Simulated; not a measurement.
Consider K vacancy in K2GeF6 (P-3m1), charge state -1. Level of theory: PBE, PAW (plane waves to 420 eV).

Settings: 72 host sites, the relaxed PBE lattice, the Γ point alone, smearing 0.01 eV, spin-restricted, no image-charge correction. No zero-point or tunnelling terms. The charge state is imposed; whether it is stable for some Fermi level was not computed. Forms of the defect that were not tried may lie lower.

Barriers: single points on a 2×2×2 k-point mesh shifted by half a step along c at the bands' geometries.

Relaxed starting cell (atoms counted from 1):

```yaml
crystal:
  lattice:
    - [11.51881, 0.00000, 0.00000]
    - [-5.75940, 9.97558, 0.00000]
    - [0.00000, 0.00000, 9.60997]
  atoms:
    - { symbol: K, position: [0.16633, 0.33301, 0.84845] }
    - { symbol: K, position: [0.16892, 0.83424, 0.35998] }
    - { symbol: K, position: [0.17666, 0.83814, 0.86116] }
    - { symbol: K, position: [0.66497, 0.33033, 0.36000] }
    - { symbol: K, position: [0.66109, 0.32262, 0.86113] }
    - { symbol: K, position: [0.66492, 0.83420, 0.35997] }
    - { symbol: K, position: [0.66111, 0.83813, 0.86115] }
    - { symbol: K, position: [0.31940, 0.17991, 0.16528] }
    - { symbol: K, position: [0.32572, 0.17337, 0.63680] }
    - { symbol: K, position: [0.31938, 0.63915, 0.16532] }
    - { symbol: K, position: [0.32579, 0.65200, 0.63691] }
    - { symbol: K, position: [0.86011, 0.17987, 0.16521] }
    - { symbol: K, position: [0.84727, 0.17340, 0.63682] }
    - { symbol: K, position: [0.83299, 0.66633, 0.14624] }
    - { symbol: K, position: [0.83296, 0.66628, 0.64699] }
    - { symbol: Ge, position: [0.99871, 0.99777, 0.98480] }
    - { symbol: Ge, position: [0.99833, 0.99708, 0.49136] }
    - { symbol: Ge, position: [0.99868, 0.50058, 0.98491] }
    - { symbol: Ge, position: [0.99837, 0.50084, 0.49152] }
    - { symbol: Ge, position: [0.49962, 0.99963, 0.04035] }
    - { symbol: Ge, position: [0.49962, 0.99960, 0.53341] }
    - { symbol: Ge, position: [0.50153, 0.50060, 0.98501] }
    - { symbol: Ge, position: [0.50208, 0.50083, 0.49164] }
    - { symbol: F, position: [0.42350, 0.07559, 0.42654] }
    - { symbol: F, position: [0.42367, 0.07554, 0.93241] }
    - { symbol: F, position: [0.43053, 0.58115, 0.38578] }
    - { symbol: F, position: [0.42683, 0.57761, 0.87665] }
    - { symbol: F, position: [0.91798, 0.06868, 0.38561] }
    - { symbol: F, position: [0.92168, 0.07243, 0.87641] }
    - { symbol: F, position: [0.92206, 0.57719, 0.38336] }
    - { symbol: F, position: [0.92186, 0.57738, 0.88120] }
    - { symbol: F, position: [0.07534, 0.42396, 0.08832] }
    - { symbol: F, position: [0.07272, 0.42647, 0.60210] }
    - { symbol: F, position: [0.07562, 0.92358, 0.09398] }
    - { symbol: F, position: [0.07309, 0.91886, 0.59861] }
    - { symbol: F, position: [0.57577, 0.42371, 0.09418] }
    - { symbol: F, position: [0.58027, 0.42607, 0.59895] }
    - { symbol: F, position: [0.57584, 0.92345, 0.14674] }
    - { symbol: F, position: [0.57563, 0.92372, 0.64064] }
    - { symbol: F, position: [0.43053, 0.34888, 0.38587] }
    - { symbol: F, position: [0.42681, 0.34888, 0.87666] }
    - { symbol: F, position: [0.42362, 0.84747, 0.42657] }
    - { symbol: F, position: [0.42369, 0.84776, 0.93240] }
    - { symbol: F, position: [0.91806, 0.34894, 0.38571] }
    - { symbol: F, position: [0.92166, 0.34887, 0.87656] }
    - { symbol: F, position: [0.92202, 0.84446, 0.38316] }
    - { symbol: F, position: [0.92188, 0.84411, 0.88113] }
    - { symbol: F, position: [0.07537, 0.15108, 0.08816] }
    - { symbol: F, position: [0.07269, 0.14579, 0.60195] }
    - { symbol: F, position: [0.07558, 0.65171, 0.09407] }
    - { symbol: F, position: [0.07311, 0.65380, 0.59881] }
    - { symbol: F, position: [0.57580, 0.15201, 0.14675] }
    - { symbol: F, position: [0.57549, 0.15151, 0.64061] }
    - { symbol: F, position: [0.57579, 0.65173, 0.09417] }
    - { symbol: F, position: [0.58023, 0.65381, 0.59889] }
    - { symbol: F, position: [0.15028, 0.06869, 0.38560] }
    - { symbol: F, position: [0.15038, 0.07243, 0.87639] }
    - { symbol: F, position: [0.15033, 0.58122, 0.38577] }
    - { symbol: F, position: [0.15038, 0.57759, 0.87653] }
    - { symbol: F, position: [0.65174, 0.07571, 0.42656] }
    - { symbol: F, position: [0.65148, 0.07557, 0.93239] }
    - { symbol: F, position: [0.65478, 0.57716, 0.38354] }
    - { symbol: F, position: [0.65515, 0.57740, 0.88128] }
    - { symbol: F, position: [0.34827, 0.42399, 0.08844] }
    - { symbol: F, position: [0.35332, 0.42646, 0.60216] }
    - { symbol: F, position: [0.34724, 0.92341, 0.14675] }
    - { symbol: F, position: [0.34770, 0.92359, 0.64061] }
    - { symbol: F, position: [0.84757, 0.42370, 0.09409] }
    - { symbol: F, position: [0.84537, 0.42604, 0.59875] }
    - { symbol: F, position: [0.84761, 0.92358, 0.09399] }
    - { symbol: F, position: [0.84536, 0.91884, 0.59862] }
```
Cell charge -1.

End state 1 differs by these moves (Å; atoms that move under 0.25 Å are left out):

```csv
atom,element,Δx,Δy,Δz
1,K,0.00,0.28,-0.06
3,K,0.15,-0.17,-0.18
7,K,-0.15,-0.17,-0.18
8,K,0.15,-0.17,-0.18
10,K,0.00,0.28,-0.06
11,K,0.00,-3.03,-2.56
12,K,-0.15,-0.17,-0.18
18,Ge,0.00,-0.01,0.36
22,Ge,0.00,-0.01,0.36
27,F,-0.02,-0.01,0.41
31,F,0.03,-0.01,0.31
32,F,-0.02,-0.01,0.41
36,F,0.03,-0.01,0.31
41,F,-0.03,0.00,0.35
45,F,0.03,0.00,0.35
50,F,-0.03,0.00,0.35
54,F,0.03,0.00,0.35
59,F,0.02,-0.01,0.41
63,F,-0.03,0.00,0.31
64,F,0.02,-0.01,0.41
68,F,-0.03,-0.01,0.31
```

Predict the forward and backward barriers to end state 1 from PBE, PAW.

forward 1.18 eV, backward 1.18 eV; at the saddle point atom 11 has neighbours 2 F at 2.40, 2 F at 2.45 Å. The check of the saddle point's order was inconclusive, and it lies on a symmetry element of the cell, where a band can be held.
